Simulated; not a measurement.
# Computed paths: Cl-vacancy pair in monoclinic HfO2, charge state +3

Defect migration in monoclinic HfO2: Cl-vacancy pair (Cl on one host O site, one O site vacant), charge state +3. Calculation: PBE, PAW (plane waves to 420 eV).

96-site cell at the relaxed PBE lattice, the Γ point alone, smearing 0.01 eV, spin-restricted, no finite-size correction. No zero-point or tunnelling terms. Spin-orbit coupling is left out. The charge state is imposed; whether it is stable for some Fermi level was not computed. Forms of the defect that were not tried may lie lower.

Barriers and the start site's energy in the table: single points on a 2×2×2 k-point mesh shifted by half a step at the bands' geometries.

| Route | Start site over the lowest site run (eV) | Hop (Å) | Forward barrier (eV) | Backward barrier (eV) | Neighbours at the start | Neighbours at the saddle | Saddle order | Forward, on the band's own sampling (eV) |
|---|---|---|---|---|---|---|---|---|
| one O atom jumps into the vacancy from a nearby O site (Cl-vacancy distance between ideal sites 2.55 → 4.05 Å) | 0.50 | 2.35 | 0.76 | 0.40 | Hf at 2.23, Hf at 2.25, Hf at 2.26, Hf at 2.28; O at 2.56, O at 2.63, O at 2.78, O at 2.79 Å | Hf at 1.99, Hf at 2.00 Å | not checked | 0.75 |

Paths come from CI-NEB runs.   A further band (Cl and the vacancy change places (Cl-vacancy distance between ideal sites 2.55 Å throughout), 1.59 Å) gave 0.024 eV forward on its own sampling, 0.49 eV above the lowest site run (the start site lies 0.47 eV above it on this sampling), but its far end, which is the lowest site run and so the zero of the site energies here, relaxed into another defect, so it is not taken as a result. This band leaves from the same start site as the hop in the table, so that site is only a very shallow minimum, and the hop in the table is not the easiest way out of it. A further band (one O atom jumps into the vacancy from a nearby O site (Cl-vacancy distance between ideal sites 2.55 → 3.57 Å), 1.67 Å) gave 0.59 eV forward on its own sampling, 1.06 eV above the lowest site run, but one of its ends is hardly a minimum (the way back has under 0.02 eV), so it is not taken as a result.

The whole set of runs took roughly 9 core-hours.
